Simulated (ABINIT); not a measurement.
Worked example: self-consistent single point of GaAgSe2 (I-42d, 8 atoms in the cell) in ABINIT.

Level of theory: PBE, norm-conserving pseudopotentials (PseudoDojo nc-sr-05 PBE standard) (plane waves; ABINIT).

The change in words: lattice scaled by 0.98. Reference geometry:
```
GaAgSe2
1.0
   -2.93071     2.93071     5.43454
    2.93071    -2.93071     5.43454
    2.93071     2.93071    -5.43454
Ga Ag Se
2 2 4
Cartesian
  2.93071   0.00000   2.71727
  0.00000   0.00000   5.43454
  0.00000   0.00000   0.00000
  0.00000   2.93071   2.71727
  1.46535   1.27990   4.07590
  4.21061   1.46535   1.35863
  1.46535   1.65081  -1.35863
 -1.27990   1.46535   6.79317
```

Reference input (self-consistent single point, DFT, PBE, plane waves, norm-conserving pseudopotentials (PseudoDojo nc-sr-05 PBE standard)): pseudos = [Ga.upf, Ag.upf, Se.upf]; ecut = 43 Ha; ixc = 11; occopt = 3; tsmear = 0.02 eV; ngkpt = 3 3 3; nshiftk = 1; shiftk = 0 0 0; potentials = PseudoDojo nc-sr-05 PBE standard; nband = 79; kptopt = 1; nstep = 80. This run's input differs from it in these lines:

```diff
@@ -5,5 +5,5 @@
 rprim
-        -2.9307080000    2.9307080000    5.4345390000
-         2.9307080000   -2.9307080000    5.4345390000
-         2.9307080000    2.9307080000   -5.4345390000
+        -2.8720940000    2.8720940000    5.3258480000
+         2.8720940000   -2.8720940000    5.3258480000
+         2.8720940000    2.8720940000   -5.3258480000
 natom 8
```

Log, with long lists cut:

```
--- !BeginCycle
solver: {iscf: 7, nstep: 80, nline: 4, wfoptalg: 0, }
tolerances: {tolvrs: 1.00E-10, }
...

     iter   Etot(hartree)      deltaE(h)  residm     vres2
 ETOT  1  -942.80657919344    -9.428E+02 8.512E-01 6.260E+03
 ETOT  2  -947.24541108776    -4.439E+00 1.841E-02 8.458E+03
 ETOT  3  -947.94853861033    -7.031E-01 6.118E-03 8.461E+02
 ETOT  4  -947.98390084063    -3.536E-02 3.206E-03 4.590E+02
 ETOT  5  -948.01975635386    -3.586E-02 1.185E-03 4.056E+01
   [... 4 lines left out ...]
 ETOT 10  -948.02327744421    -5.509E-09 3.244E-04 2.975E-06
 ETOT 11  -948.02327744441    -2.020E-10 2.088E-04 1.637E-08
 ETOT 12  -948.02327744448    -6.446E-11 1.590E-04 4.565E-10
 ETOT 13  -948.02327744442     5.889E-11 1.388E-04 7.249E-11
 At SCF step   13       vres2   =  7.25E-11 < tolvrs=  1.00E-10 =>converged.

 Cartesian components of stress tensor (hartree/bohr^3)
  sigma(1 1)= -4.23266682E-04  sigma(3 2)=  0.00000000E+00
  sigma(2 2)= -4.23266682E-04  sigma(3 1)=  0.00000000E+00
  sigma(3 3)= -3.93684584E-04  sigma(2 1)=  0.00000000E+00

 ----iterations are completed or convergence reached----

 reduced coordinates (array xred) for    8 atoms
       0.250000000000      0.750000000000      0.500000000000
       0.500000000000      0.500000000000      0.000000000000
       0.000000000000      0.000000000000      0.000000000000
       0.750000000000      0.250000000000      0.500000000000
       0.593360000000      0.625000000000      0.468360000000
       0.375000000000      0.843360000000      0.968360000000
   [... lines left out ...]
 Fermi (or HOMO) energy (eV) =   5.59565   Average Vxc (eV)= -10.38974
   [... lines left out ...]
total_energy        : -9.48023277444419E+02
total_energy_eV     : -2.57970253107554E+04
band_energy         : -1.04297146558040E+02
...

-Cartesian components of stress tensor (GPa)         [Pressure=  1.2163E+01 GPa]
- sigma(1 1)= -1.24529336E+01  sigma(3 2)=  0.00000000E+00
- sigma(2 2)= -1.24529336E+01  sigma(3 1)=  0.00000000E+00
- sigma(3 3)= -1.15825984E+01  sigma(2 1)=  0.00000000E+00

 Calculation completed.
```

The run converged in 13 iterations. Against the reference run the free energy goes up by 78.9 meV/atom, the pressure goes from 6.54 to 12.16 GPa, the largest force goes from 0.340 to 0.495 eV/Å and the gap on the mesh goes from 0.565 to 0.785 eV.

The starting cell comes from a database of computed structures (which also holds hypothetical and non-ambient phases and stackings), without a prior relaxation at this level. Its lattice was rescaled by a random factor within 2.5 % of one. For this run, on top of that: lattice scaled by 0.98. With a pressure of about 12 GPa the cell is away from its equilibrium volume at this level.

Cost on one core of a shared machine: roughly 7 min.
